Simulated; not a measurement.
An input (PBE, no spin-orbit coupling):

Input:
```yaml
crystal:
  lattice:
    - [0, 2.3256511764, 2.3372794323]
    - [2.3256511764, 0, 2.3372794323]
    - [2.3256511764, 2.3256511764, 0]
  atoms:
    - { symbol: Hf, position: [0, 0, 0] }
    - { symbol: C, position: [0.5, 0.5, 0.5] }
basis: { ecutwfc: 420, ecutrho_ratio: 4, xc_grid: 2, fft_grid_basis: typed }
kpoints: { mp_grid: { grid: [21, 21, 21] } }
hamiltonian:
  xc: pbe
  dispersion: none
  pseudopotentials: { kind: paw }
scf: { occupations: { method: fermi_dirac, width: 0.1 }, convergence: { dr2_threshold: 0.0000000002 } }
relax: { f_tol: 0.005, max_steps: 50 }
output: { forces: true, stress: true }
checkpoint: { write: state.ck, write_every: 1000 }
```

Problem. Which symmetry and how many k-points will the program report, and about how many plane waves at Γ?

Solution. Space group I4/mmm (ITA 139) with 16 operations, k-points 726 of 9261, and 531 plane waves at Γ.

Problem. And the final pressure?

Solution. -1.14 GPa (compression positive).

The cells carry an imposed strain or load. Whether these cells are dynamically stable was not tested. All final runs are without spin polarisation. The cell was made from HfC in the rock salt structure (space group Fm-3m, No. 225) by this change: uniaxial strain ε_zz = +0.50 %.
